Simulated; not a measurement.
monolayer 1T PtS2 under biaxial strain, atoms relaxed at each strain; no spin-orbit coupling. The unstrained cell has an area of 11.071 Å². With ΔE the energy over the unstrained sheet and ε the strain as a fraction, ΔE/ε² = A·(C11 + C12) + c·ε for a hexagonal sheet at rest.

Computed with PBE (plane waves to 420 eV, PAW).

| run | strain (%) | ΔE/ε² (eV a cell) |
|---|---|---|
| -4 % | -4 | 79.2 |
| -2 % | -2 | 77.7 |
| +2 % | 2 | 74.4 |
| +4 % | 4 | ? |
| +6 % | 6 | 69.8 |

Fit a straight line y = a·x + b by least squares to the 4 complete rows (x: strain (%); y: ΔE/ε² (eV a cell)).

the means are x̄ = 0.50 and ȳ = 75.275; Σ(x − x̄)² = 59.000 and Σ(x − x̄)(y − ȳ) = -55.150, so a = -0.935 and b = ȳ − a·x̄ = 75.74. The largest residual is 0.53. The intercept gives the biaxial modulus C11 + C12 = b/A = 110 N/m (1 eV/Å² = 16.02 N/m); the slope is the softening under tension.

What does the line predict for the withheld row, +4 %, and what did the calculation give?

the line gives 72.0; the calculation gave 72.2, a miss of 0.2, of the size of the fitted rows' scatter and rounding.
